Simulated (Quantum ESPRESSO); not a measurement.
A self-consistent single point of ZnO (P6_3mc, 8 atoms in the cell) with Quantum ESPRESSO.

Method of the run: PBEsol, GBRV 1.5 ultrasoft (PBESOL) pseudopotentials (plane waves; Quantum ESPRESSO 7.5).

```yaml
crystal:
  lattice:
    - [3.10287, 0.00000, 0.00000]
    - [-1.55144, 2.68717, 0.00000]
    - [0.00000, 0.00000, 10.15801]
  atoms:
    - { symbol: Zn, position: [0.00000, 0.00000, 0.00000] }
    - { symbol: Zn, position: [0.00000, 0.00000, 0.50000] }
    - { symbol: Zn, position: [0.66667, 0.33333, 0.75018] }
    - { symbol: Zn, position: [0.33333, 0.66667, 0.25018] }
    - { symbol: O, position: [0.00000, 0.00000, 0.81216] }
    - { symbol: O, position: [0.00000, 0.00000, 0.31216] }
    - { symbol: O, position: [0.66667, 0.33333, 0.56329] }
    - { symbol: O, position: [0.33333, 0.66667, 0.06329] }
```

Reference input (self-consistent single point, DFT, PBEsol, plane waves, GBRV 1.5 ultrasoft (PBESOL) pseudopotentials): ecutwfc = 50 Ry; ecutrho = 250 Ry; occupations = smearing; smearing = fd; degauss = 0.0073499 Ry; potentials = {Zn: zn_pbesol_v1.uspp.F.UPF, O: o_pbesol_v1.2.uspp.F.UPF}; K_POINTS = automatic 8 8 3 0 0 0; conv_thr = 1e-10 Ry; mixing_beta = 0.3. This run's input differs from it in these lines:

```diff
@@ -13,4 +13,4 @@
     ntyp = 2,
-    ecutwfc = 50,
-    ecutrho = 250,
+    ecutwfc = 75,
+    ecutrho = 375,
     occupations = 'smearing',
```

Output, abridged:

```
     Self-consistent Calculation

     iteration #  1     ecut=    75.00 Ry     beta= 0.30

---- Real-time Memory Report at c_bands before calling an iterative solver
           269 MiB given to the printing process from OS
           186 MiB allocation reported by mallinfo(arena+hblkhd)
------------------

     total energy              =   -1973.86346985 Ry
     estimated scf accuracy    <       1.57368860 Ry

     iteration #  2     ecut=    75.00 Ry     beta= 0.30

---- Real-time Memory Report at c_bands before calling an iterative solver
           418 MiB given to the printing process from OS
   [... lines left out ...]

---- Real-time Memory Report at c_bands before calling an iterative solver
           430 MiB given to the printing process from OS
           219 MiB allocation reported by mallinfo(arena+hblkhd)
------------------

     total energy              =   -1974.11437847 Ry
     estimated scf accuracy    <          2.9E-10 Ry

     iteration # 12     ecut=    75.00 Ry     beta= 0.30

---- Real-time Memory Report at c_bands before calling an iterative solver
           430 MiB given to the printing process from OS
           219 MiB allocation reported by mallinfo(arena+hblkhd)
------------------
     End of self-consistent calculation

     the Fermi energy is    11.2657 ev

!    total energy              =   -1974.11437848 Ry
     estimated scf accuracy    <          1.5E-11 Ry
     smearing contrib. (-TS)   =      -0.00005071 Ry
     internal energy E=F+TS    =   -1974.11432777 Ry

     convergence has been achieved in  12 iterations

     Forces acting on atoms (cartesian axes, Ry/au):

     atom    1 type  1   force =    -0.00000000   -0.00000000   -0.00145115
     atom    2 type  1   force =     0.00000000    0.00000000   -0.00145115
     atom    3 type  1   force =     0.00000000   -0.00000000    0.00016888
     atom    4 type  1   force =     0.00000000    0.00000000    0.00016888
     atom    5 type  2   force =    -0.00000000   -0.00000000    0.00451518
   [... lines left out ...]

     Total force =     0.008121     Total SCF correction =     0.000026

          total   stress  (Ry/bohr**3)                   (kbar)     P=      202.36
   0.00139429   0.00000000   0.00000000          205.11        0.00        0.00
   0.00000000   0.00139429   0.00000000            0.00      205.11        0.00
   0.00000000   0.00000000   0.00133820            0.00        0.00      196.86

   JOB DONE.
```

The run converged in 12 iterations. Against the reference run the free energy goes down by 13.0 meV/atom, the pressure goes from 19.87 to 20.24 GPa, the largest force stays at 0.116 eV/Å and the gap on the mesh moves little (0.802 to 0.803 eV).

The starting cell was generated: these elements placed on a structure prototype, without a prior relaxation; it need not be a known phase or ordering of this composition. Its lattice was rescaled by a random factor within 2.5 % of one.

Cost on one core of a shared machine: roughly 3 min.
